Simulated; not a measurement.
Output of an unnamed-code run (abridged):

```
WARN basis.ecutwfc = 420 eV, the default
WARN dft: RAYON_NUM_THREADS=1 ignored (pool sized by the plan → 1); use --threads N
Pseudopotentials: kind: paw
Pseudopotential: Cd, paw, valence charge 20
Pseudopotential: O, paw, valence charge 6
Crystal: 12 atoms, lattice volume = 243.095 Å³
Basis set: ecut = 420 eV, 4785 PW (Γ), exchange–correlation on 48×64×300 points (8 copies of the dense FFT grid, shifted against one another)
Bands: 94, of which v1, the nominal top of the filled ones, is band 78 counted from 1 (77 counted from 0)
Symmetry: 16 space group operations
Space group: P4/nmm (ITA 129), of the structure as read, at distance tolerance 6.2e-5 Å
k-points: 21 of 121
Initial density: superposition of atomic densities (neutral atoms: chi_scale 0, normalization atom), corrected by the library's trained network
Initial wavefunctions: pseudopotential atomic-orbital guess
Eigensolver: davidson
Functional: x = pbe(κ = 0.804, μ = 0.2195149727645171), c = pbe(β = 0.06672455060314922)
SCF iter   1: F=—  HF=-52927.902777 eV  |F-HF|=—  |Δ(HF+E_count)|=         —  Δρ=1.71e-3  dr2=1.65e-2  ethr=1.77e-3  ⟨swp⟩=6.1  Hψ=6988  notcnv=0  defer=25
all-band conjugate gradients solve this SCF's bands
preconditioner: auto → LDOS
SCF iter   2: F=—  HF=-52927.906773 eV  |F-HF|=—  |Δ(HF+E_count)|=   4.00e-3  S|Δr|=    0.00e0  Δρ=3.22e-3  dr2=6.36e-2  ethr=1.06e-5  ⟨swp⟩=3.8  Hψ=5115  notcnv=0  defer=148
SCF iter   3: F=—  HF=-52927.904086 eV  |F-HF|=—  |Δ(HF+E_count)|=   2.69e-3  S|Δr|=    0.00e0  Δρ=3.82e-3  dr2=5.37e-2  ethr=1.06e-5  ⟨swp⟩=2.3  Hψ=3059  notcnv=0  defer=148
SCF iter   4: F=—  HF=-52927.894869 eV  |F-HF|=—  |Δ(HF+E_count)|=   9.22e-3  S|Δr|=    0.00e0  Δρ=3.91e-4  dr2=7.84e-4  ethr=1.06e-5  ⟨swp⟩=2.0  Hψ=2983  notcnv=0  defer=148
SCF iter   5: F=—  HF=-52927.894904 eV  |F-HF|=—  |Δ(HF+E_count)|=   3.55e-5  S|Δr|=    0.00e0  Δρ=1.72e-4  dr2=1.59e-4  ethr=5.03e-7  ⟨swp⟩=2.0  Hψ=2282  notcnv=0  defer=113
SCF iter   6: F=—  HF=-52927.894900 eV  |F-HF|=—  |Δ(HF+E_count)|=   4.60e-6  S|Δr|=    0.00e0  Δρ=4.78e-5  dr2=6.71e-6  ethr=1.02e-7  ⟨swp⟩=2.0  Hψ=2081  notcnv=0  defer=113
SCF iter   7: F=—  HF=-52927.895152 eV  |F-HF|=—  |Δ(HF+E_count)|=   2.52e-4  S|Δr|=    0.00e0  Δρ=1.89e-5  dr2=3.76e-6  ethr=4.30e-9  ⟨swp⟩=2.7  Hψ=3159  notcnv=0  defer=104
SCF iter   8: F=—  HF=-52927.895152 eV  |F-HF|=—  |Δ(HF+E_count)|=   1.19e-7  S|Δr|=    0.00e0  Δρ=1.34e-5  dr2=6.93e-7  ethr=2.41e-9  ⟨swp⟩=2.0  Hψ=1902  notcnv=0  defer=104
SCF iter   9: F=-52927.895152 eV  HF=-52927.895152 eV  |F-HF|=2.46e-8  |Δ(HF+E_count)|=   4.10e-8  S|Δr|=    0.00e0  Δρ=3.34e-6  dr2=1.29e-8  ethr=6.41e-11  ⟨swp⟩=10.2  Hψ=9518  notcnv=0
SCF 1 converged in 9 iterations: F = -52927.895152 eV  dr2 = 1.29e-8
SCF converged after 9 iterations
Stability not checked (fill_not_monotonic)
Free energy (F): -52927.895152 eV
Harris-Foulkes:  -52927.895152 eV  (|F-HF|=2.46e-8)
Internal energy: -52927.896434 eV  (E = F + TS)
E sigma→0 (E₀):  -52927.895473 eV
Entropy (-TS):   0.001282 eV (0.107 meV/atom)
Fermi energy:    6.399854 eV
--- Per-component energies (eV) ---
  E_band       = -3098.902159
  E_kinetic    = 4072.327659
  E_local      = -110091.181067  (includes V_loc(G=0)·N_el)
  E_nonlocal   = 502.071990
  E_hartree    = 53889.205177
  E_xc         = -1498.958358
  E_vxc        = -1889.273949  (∫ρ·V_xc dr)
  E_paw        = -25457.391385  (= ΣΔE_a)
  E_vpaw       = -3471.260332  (= ΣTr[D̂ρ^β])
  E_aug_tail   = 0.014132  (compensation charges beyond the density's cutoff)
  E_ewald      = 25656.015417
  E_smearing   = 0.001282  (= −TS)
  E_closure    = 0.000000  (closes the sum)
  Σ components = -52927.895152   (vs F -52927.895152, Δ=0.00e0)
--- Forces (eV/Å), atoms counted from 1 ---
  atom   1  Cd     0.00000000     0.00000000    -0.05417177
  atom   2  Cd     0.00000000    -0.00000000    -0.05610055
  atom   3  Cd     0.00000000     0.00000000     0.00455243
  atom   4  Cd     0.00000000     0.00000000    -0.00455243
  atom   5  Cd     0.00000000    -0.00000000     0.05610055
  atom   6  Cd     0.00000000     0.00000000     0.05417177
  atom   7  O      0.00000000     0.00000000    -0.02159313
  atom   8  O      0.00000000     0.00000000    -0.14261829
  atom   9  O      0.00000000     0.00000000    -0.00214286
  atom  10  O      0.00000000     0.00000000     0.00214286
  atom  11  O      0.00000000     0.00000000     0.14261829
  atom  12  O      0.00000000     0.00000000     0.02159313
  max |Σ_I F_I| component: 1.04e-17 eV/Å
--- Stress (GPa, compression-positive) ---
       -0.277522       0.000000       0.000000
        0.000000      -0.277522       0.000000
        0.000000       0.000000       1.903184
  P = ⅓ Tr σ = 0.4494 GPa (4.494 kbar)
  The stress holds the Pulay correction. Without it, at fixed plane waves, as pw.x and ABINIT print it: P = 0.1133 GPa
--- Band table (eV; the first three rows and the last of 21) ---
  k-point 0: bands = ["-94.4200", "-94.4200", "-94.0067", "-94.0061", "-93.9582", "-93.9582", "-55.5844", "-55.5844", "-55.4665", "-55.4665", "-55.4665", "-55.4665", "-55.1073", "-55.1021", "-55.1021", "-55.1001", "-55.0990", "-55.0990", "-55.0552", [...]
  k-point 1: bands = ["-94.4200", "-94.4200", "-94.0066", "-94.0060", "-93.9582", "-93.9582", "-55.5844", "-55.5844", "-55.4671", "-55.4671", "-55.4665", "-55.4665", "-55.1073", "-55.1029", "-55.1019", "-55.0999", "-55.0996", "-55.0990", "-55.0558", [...]
  k-point 2: bands = ["-94.4199", "-94.4199", "-94.0065", "-94.0060", "-93.9581", "-93.9581", "-55.5843", "-55.5843", "-55.4688", "-55.4688", "-55.4663", "-55.4663", "-55.1071", "-55.1049", "-55.1016", "-55.1011", "-55.0998", "-55.0990", "-55.0575", [...]
  k-point 20: bands = ["-94.4194", "-94.4194", "-94.0058", "-94.0058", "-93.9576", "-93.9576", "-55.5834", "-55.5834", "-55.4735", "-55.4735", "-55.4735", "-55.4735", "-55.1098", "-55.1098", "-55.1058", "-55.1056", "-55.1024", "-55.1022", [...]
```

The structure:

```
CELL_PARAMETERS angstrom
      3.33895     0.00000     0.00000
     -3.33895     3.33895     0.00000
      0.00000     0.00000    21.80500
ATOMIC_POSITIONS crystal
  Cd 0.00000 0.00000 0.33758
  Cd 0.00000 0.50000 0.22931
  Cd 0.00000 0.00000 0.55414
  Cd 0.00000 0.50000 0.44586
  Cd 0.00000 0.00000 0.77070
  Cd 0.00000 0.50000 0.66242
  O  0.00000 0.50000 0.33758
  O  0.00000 0.00000 0.22931
  O  0.00000 0.50000 0.55414
  O  0.00000 0.00000 0.44586
  O  0.00000 0.50000 0.77070
  O  0.00000 0.00000 0.66242
```

Q: Reconstruct the input of this run.

A: Other spellings and defaults could give the same log, and not every line can be read from it. The input that was run (DFT, PBE, plane waves, default PAW files):

Unnamed-code input:
```yaml
crystal:
  lattice:
    - [3.338951, 0.000000, 0.000000]
    - [-3.338951, 3.338951, 0.000000]
    - [0.000000, 0.000000, 21.805000]
  atoms:
    - { symbol: Cd, position: [0.000000, 0.000000, 0.337583] }
    - { symbol: Cd, position: [0.000000, 0.500000, 0.229305] }
    - { symbol: Cd, position: [0.000000, 0.000000, 0.554139] }
    - { symbol: Cd, position: [0.000000, 0.500000, 0.445861] }
    - { symbol: Cd, position: [0.000000, 0.000000, 0.770695] }
    - { symbol: Cd, position: [0.000000, 0.500000, 0.662417] }
    - { symbol: O, position: [0.000000, 0.500000, 0.337583] }
    - { symbol: O, position: [0.000000, 0.000000, 0.229305] }
    - { symbol: O, position: [0.000000, 0.500000, 0.554139] }
    - { symbol: O, position: [0.000000, 0.000000, 0.445861] }
    - { symbol: O, position: [0.000000, 0.500000, 0.770695] }
    - { symbol: O, position: [0.000000, 0.000000, 0.662417] }
kpoints:
  mp_grid: { grid: [11, 11, 1] }
hamiltonian:
  xc: pbe
  pseudopotentials: { kind: paw }
scf:
  occupations: { method: methfessel_paxton, width: 0.1 eV }
output:
  forces: true
  eigenvalues: true
  stress: true
```

The starting cell comes from a database of computed structures (which also holds hypothetical and non-ambient phases and stackings), without a prior relaxation at this level. The slab is cut from that crystal, and its faces are unrelaxed. Spin polarisation is off, though cut faces can carry moments; the slab shows no gap.

The unnamed code is a quantum-chemistry and plane-wave program.
